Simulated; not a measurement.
# How the elastic constant C12 of B20 (FeSi-type) CoSi moves with the method

No measured C12 is used here.

```csv
level (code),value (GPa)
LDA,120
PBEsol,130
r²SCAN,128
```

The crystal itself was run without spin with LDA, PBEsol, r²SCAN; a magnetic state was not tried in these runs. Values are at the measured cell, not at each level's own equilibrium cell. There the crystal is under a residual tension of about 14 GPa with LDA and 9 GPa with PBEsol and r²SCAN, which also affects C12, so the order of the levels may differ at their own cells. Cutoffs differ between the levels. The program's density-functional and Hartree–Fock values are scalar-relativistic unless marked +SOC, with PAW data made under PBE.

The program is a quantum-chemistry and plane-wave code.
